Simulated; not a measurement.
Adsorption energy and surface dipole of Cl on the 1x1 (0001) surface of Ti3Al (cut with top plane Al + 3 Ti), one in a 1x1 cell, started at the site 'hollow Al-Ti-Ti over Ti at depth 2.3 Å', worked from the runs' numbers; total energies count from the potentials' own zero.

Host crystal: Ti3Al, a metal or without a clear band gap (PBE).

Calculation: RPBE, at the PBE geometry (plane waves to 420 eV, PAW).

Slab: 17 atoms, 7.1 Å thick at the start under the adsorbate (thin: gaps and levels are the slab's own); k 6x6x1, smearing 0.1 eV, dipole-corrected; single point; on the structure that PBE left under its start's symmetry; no spin, no spin-orbit, no U, no dispersion correction. At the end it is bonded to 3 Ti. In PBE it is, or lies within 0.03 eV of, the lowest of the starts that converged; the order may differ at this level.

```tsv
quantity	value
slab with the adsorbate	-33294.652 eV
clean slab, same cell and mesh	-32208.002 eV
reference, ½ Cl2(g)	-1083.309 eV
area of the cell	28.69 Å²
change of the step from the bottom to the top vacuum level	0.042 eV
```

**Question.** What is the adsorption energy against this reference?

**Answer.** E(slab + adsorbate) − E(slab) − E(reference) = -3.34 eV, so in this state the adsorbate is more stable than in the reference, at a coverage of 3.49 a nm².
